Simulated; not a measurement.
Amorphous cells of Al, O (some with H): the gap between the highest filled and lowest empty level at the zone centre, by PBE and by a single point of r2SCAN on the same geometry (PBE, scalar-relativistic without spin-orbit coupling (plane waves to 420 eV, PAW); r2SCAN at 500 eV). The networks come from melt-quench runs on the CHGNet potential at compositions and starting densities chosen by hand, with anions pushed apart in the CHGNet dynamics, and DFT then relaxed them. The cells are small and were quenched far faster than real films, so single cells scatter. Defect or tail levels can set these gaps. The rows are the first to finish with both values and no moments.

| cell | PBE gap x (eV) | r2SCAN gap y (eV) |
|---|---|---|
| A (Al30O42, 3.17 g/cm3) | 0.94 | 1.18 |
| B (Al40O60, 3.07 g/cm3) | 3.13 | 3.72 |
| C (Al30O48H6, 2.94 g/cm3) | 3.14 | 3.75 |
| D (Al45O72H9, 3.05 g/cm3) | 3.31 | withheld |
| E (Al28O45H6, 2.94 g/cm3) | 3.44 | 4.06 |
| F (Al45O72H9, 3.27 g/cm3) | 3.57 | 4.23 |
| G (Al36O54, 3.30 g/cm3) | 3.92 | 4.63 |

Fit a straight line through the 6 full rows and predict the withheld value for D (Al45O72H9, 3.05 g/cm3).

Means: x = 3.023, y = 3.595. Slope = Σ(Δx Δy) / Σ(Δx²) = 6.532 / 5.642 = 1.16; the r.m.s. residual is 0.011. Prediction: 3.595 + 1.16 × (3.31 − 3.023) = 3.93. The run gave 3.95, 0.02 above the line.
